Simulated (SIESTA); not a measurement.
A self-consistent single point of a (110) slab of V (cut from a parent of space group no. 229; 3 atoms in the cell) with SIESTA.

Level of theory: GGA PBE, numerical atomic orbitals DZP, PseudoDojo PBE standard norm-conserving potentials (rewritten from UPF to PSML) run with SIESTA.

```
V
1.0
    2.61094     0.00000     0.00000
   -3.48125     2.46162     0.00000
    0.00000     0.00000    18.26360
V
3
Direct
  0.00000   0.75000   0.38328
  0.00000   0.25000   0.50000
  0.00000   0.75000   0.61672
```

Reference input (self-consistent single point, DFT, GGA PBE, numerical atomic orbitals DZP, PseudoDojo PBE standard norm-conserving potentials (rewritten from UPF to PSML)): XC.functional = GGA; XC.authors = PBE; potentials = PseudoDojo PBE standard; PAO.BasisSize = DZP; PAO.EnergyShift = 0.005 Ry; MeshCutoff = 300 Ry; kgrid.MonkhorstPack = 10 10 1; OccupationFunction = MP; OccupationMPOrder = 0; ElectronicTemperature = 100 meV; MaxSCFIterations = 150; SCF.Mixer.Method = Pulay. This run's input differs from it in these lines:

```diff
@@ -26,3 +26,3 @@
 PAO.EnergyShift              0.005 Ry
-MeshCutoff                   300 Ry
+MeshCutoff                   150 Ry
 %block kgrid.MonkhorstPack
```

Output, abridged:

```
        iscf     Eharris(eV)        E_KS(eV)     FreeEng(eV)     dDmax    Ef(eV) dHmax(eV)
   scf:    1    -5958.259692    -6008.967199    -6008.991232  1.364256 -5.591864 22.740308
   scf:    2    -5525.263726    -5878.209461    -5878.246450  1.401243 -4.214826 97.614748
   scf:    3    -6018.174041    -6021.332813    -6021.352477  0.915514 -5.332555  2.876419
   scf:    4    -6022.089957    -6021.946016    -6021.969156  0.161683 -5.399517  0.588823
   scf:    5    -6021.934768    -6021.950466    -6021.973832  0.019343 -5.398693  0.567506
   [... 6 lines left out ...]
   scf:   12    -6021.955925    -6021.955925    -6021.979486  0.000210 -5.389759  0.004107
   scf:   13    -6021.955922    -6021.955924    -6021.979487  0.000058 -5.389974  0.001281
   scf:   14    -6021.955921    -6021.955922    -6021.979487  0.000060 -5.389749  0.003330
   scf:   15    -6021.955920    -6021.955922    -6021.979487  0.000029 -5.389517  0.000660
SCF Convergence by DM+H criterion
max |DM_out - DM_in|         :     0.0000291526
max |H_out - H_in|      (eV) :     0.0006602222
SCF cycle converged after 15 iterations

Using DM_out to compute the final energy and forces

siesta: E_KS(eV) =            -6021.9559

siesta: E_KS - E_eggbox =     -6021.9559

siesta: Atomic forces (eV/Ang):
     1    0.000000    0.000000    0.614312
     2   -0.000000   -0.000000    0.000000
     3   -0.000000   -0.000000   -0.614312
   Tot   -0.000000   -0.000000    0.000000
   Max    0.614312
   Res    0.289590    sqrt( Sum f_i^2 / 3N )
   Max    0.614312    constrained

Stress tensor Voigt[x,y,z,yz,xz,xy] (kbar):       59.44       55.05       35.76       -0.00       -0.00       -7.34
(Free)E + p*V (eV/cell)    -6025.6487
Target enthalpy (eV/cell)    -6021.9795

   [... lines left out ...]
siesta: FreeEng =     -6021.979487
   [... lines left out ...]

siesta: Cell volume =        117.382386 Ang**3

siesta: Pressure (static):
siesta:                Solid            Molecule  Units
siesta:          -0.00034045         -0.00025944  Ry/Bohr**3
siesta:          -0.03125878         -0.02382103  eV/Ang**3
siesta:         -50.08208648        -38.16549765  kBar

siesta: Electric dipole (a.u.)  =    0.000000    0.000000    0.000000
siesta: Electric dipole (Debye) =    0.000000    0.000000    0.000000
```

The run converged in 15 iterations. Against the reference run the free energy goes down by 1.3 meV/atom and the largest force moves little (0.609 to 0.614 eV/Å).

The starting cell has typed, rounded lattice constants, without a prior relaxation at this level. The slab is cut from that crystal, and its faces are unrelaxed. Its lattice was rescaled by up to half a per cent. Spin polarisation is off. Values carry the incompleteness of an atom-centred basis.
